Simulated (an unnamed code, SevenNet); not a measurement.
ScCl₃ (R-3, No. 148): properties by level of theory

```csv
level (code),equilibrium lattice constant a (Å),c axis length (Å)
SevenNet-l3i5 (SevenNet),6.487,19.612
LDA (unnamed code),6.222,17.025
r²SCAN-D4 (unnamed code),6.371,17.800
```

The unnamed code's density-functional and Hartree–Fock values are scalar-relativistic unless marked +SOC, with PAW data made under PBE.

The unnamed code is a program for electronic structure.
